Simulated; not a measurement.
Consider TaAl3 (space group I4/mmm, No. 139; a = 3.8293 Å, c = 8.5037 Å; relaxed with 0.1 eV smearing). Axes: x, y, z lie along a, b, c of the conventional cell.

Method: plane-wave PAW DFT at the PBEsol level (unnamed code 420 eV), without spin-orbit coupling.

Modification: tensor shear ε_xz = −2.27 % (engineering shear γ = -0.0454), atoms relaxed at fixed cell.

### Question
Estimate the effect on the stress and energy relative to the base.

### Answer
The stress (xx, yy, zz, yz, xz, xy; compression positive) is (0.5, -0.1, 0.5, 0.0, 5.0, 0.0) GPa; the energy goes up by 11 meV/atom.

The cells carry an imposed strain or load. No phonon test of stability was made. All final runs are without spin polarisation.
